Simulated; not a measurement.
Where the default PAW files enter, the runs use the earlier of the program's two default sets.

```yaml
crystal:
  lattice:
    - [3.20471, 0.00000, 0.00000]
    - [-1.60235, 2.77536, 0.00000]
    - [1.60235, -0.92512, 2.61663]
  atoms:
    - { symbol: B, position: [0.00000, 0.00000, 0.00000] }
    - { symbol: P, position: [0.25000, 0.75000, 0.25000] }
```

Space group of this cell: F-43m, zinc blende. The cell is taken as given.

Method: r2SCAN (plane waves, PAW).

The current runs along the normal of the first two printed vectors; no spin-orbit coupling. Scaled by the factor s: all lengths (ions clamped). Meshes 12×12×12 and 12×12 across the current in all rows.

| s | mean pressure (GPa) | band gap (eV) |
|---|---|---|
| 0.98 | 12.1 | 1.32 |
| 1.00 | 0.5 | 1.41 |
| 1.02 | -8.6 | ? |

Problem. Take the slope of the band gap against ln s from the two given rows, extrapolate to s = 1.02, and say what the run there gives.

Solution. Slope = (1.32 − 1.41) / ln 0.98 = 4.45 eV. The line gives 1.41 + (4.45) × ln 1.02 = 1.50 eV. The run gives 1.49 eV, on the line within the rounding of the table.
